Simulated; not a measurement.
# InP (I-4m2): band-edge transport data

Consider the following.

```xyz
2
Lattice="0.0000 2.9816 2.8250 2.9816 0.0000 2.8250 2.9816 2.9816 0.0000" Properties=species:S:1:pos:R:3 pbc="T T T"
In     0.0000     0.0000     0.0000
P      1.4908     1.4908     1.4125
```

All values below come from PBEsol with spin-orbit coupling, rigid bands (plane waves, PAW). Condition of this run: uniaxial stress zz = 2 GPa (compression positive) (the target of the relaxation). Geometry: cell and atoms relaxed with PBEsol, then loaded as said.

```
Item                                                                      Result
--------------------------------------------  ----------------------------------
band gap                                                                 0.46 eV
electron conductivity mass (300 K, dilute)    0.064 (x), 0.064 (y), 0.050 (z) mₑ
hole conductivity mass (300 K, dilute)          0.45 (x), 0.45 (y), 0.140 (z) mₑ
effective density of states N_c (300 K)                              3.3e17 cm⁻³
effective density of states N_v (300 K)                              4.1e18 cm⁻³
density-of-states mass, electrons                                       0.055 mₑ
density-of-states mass, holes                                            0.30 mₑ
Seebeck coefficient, n-type 1e19 cm⁻³, 300 K                            -45 μV/K
Seebeck coefficient, p-type 1e19 cm⁻³, 300 K                            200 μV/K
```

Rigid bands; masses and Seebeck coefficients take one relaxation time τ for all states and one kind of carrier; polarons and phonon drag are left out.
